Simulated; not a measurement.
Se_F in rock-salt LiF (start: the F site; 64-site cell, 2×2×2 shifted sampling). These are PBE, PAW (plane waves to 420 eV) values and carry that method's errors. Total energies of the localised charge states, counted from that of charge +1, and their image corrections (point charge with alignment); the host's valence-band maximum lies at 0.763 eV on the cells' energy zero and its gap is 8.83 eV.

```json
[
 {"charge": "+1", "moment (μB)": "2.0", "E − E(first) (eV)": "0.000", "correction (eV)": "0.612"},
 {"charge": "0", "moment (μB)": "1.0", "E − E(first) (eV)": "3.890", "correction (eV)": "0.000"},
 {"charge": "−1", "moment (μB)": "not spin-polarised", "E − E(first) (eV)": "8.583", "correction (eV)": "-0.141"}
]
```

Task: Derive the transition levels above the valence-band maximum and say which of them are thermodynamic.

Result: A level is the Fermi energy at which two charges have equal formation energy: ε(q/q′) = [E(q′) + corr(q′) − E(q) − corr(q)] / (q − q′) − E_VBM.
ε(+1/0) = [(3.890 + 0.000) − (0.000 + 0.612)] / 1 − 0.763 = 2.51 eV
ε(0/−1) = [(8.583 + -0.141) − (3.890 + 0.000)] / 1 − 0.763 = 3.79 eV
Thermodynamic levels at least 0.1 eV inside the gap: (+1/0) at 2.51 eV; (0/−1) at 3.79 eV. They hold to tenths of an eV in this cell. Only the charges listed were compared. Flagged in the runs: a doubtful potential alignment.
